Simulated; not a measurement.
GaSe, element substitutions

Take GaSe in the beta-GaS type structure (space group P6_3/mmc, No. 194; layered, stacked along the Cartesian z axis) as the base.

```yaml
crystal:
  lattice:
    - [3.70481, 0.00000, 0.00000]
    - [-1.85241, 3.20846, 0.00000]
    - [0.00000, 0.00000, 15.50834]
  atoms:
    - { symbol: Ga, position: [0.33333, 0.66667, 0.17223] }
    - { symbol: Ga, position: [0.66667, 0.33333, 0.67223] }
    - { symbol: Ga, position: [0.66667, 0.33333, 0.82777] }
    - { symbol: Ga, position: [0.33333, 0.66667, 0.32777] }
    - { symbol: Se, position: [0.33333, 0.66667, 0.59619] }
    - { symbol: Se, position: [0.66667, 0.33333, 0.09619] }
    - { symbol: Se, position: [0.66667, 0.33333, 0.40381] }
    - { symbol: Se, position: [0.33333, 0.66667, 0.90381] }
```

Each row replaces one element on all its sites; cell and atoms are relaxed.

Level of theory: PBEsol-D3(BJ), PAW, 420 eV (no spin-orbit coupling).

| case | shortest interatomic distance | band gap | c/a ratio | density |
|---|---|---|---|---|
| base | 2.412 Å | 0.82 eV | 4.186 | 5.36 g/cm³ |
| Ga → As | 2.555 Å | zero | … | … |
| Ga → Ge | 2.523 Å | zero | … | 4.80 g/cm³ |
| Se → S | … | 1.29 eV | 4.256 | 4.16 g/cm³ |

Problem. Some entries are withheld; estimate them.

Solution. 
- Ga → As, c/a ratio: 5.070
- Ga → As, density: 5.99 g/cm³
- Ga → Ge, c/a ratio: 5.321
- Se → S, shortest interatomic distance: 2.314 Å

Whether these cells are dynamically stable was not tested. As relaxed here, AsSe and GeSe are hypothetical phases, not in the database extracts checked. All final runs are without spin polarisation. AsSe and GeSe changed shape or symmetry markedly on relaxing and may have left the parent's structure type. Gaps under 0.05 eV, about the width of the smearing, are given as zero. The zero or small gap of GeSe can change with the level of theory.
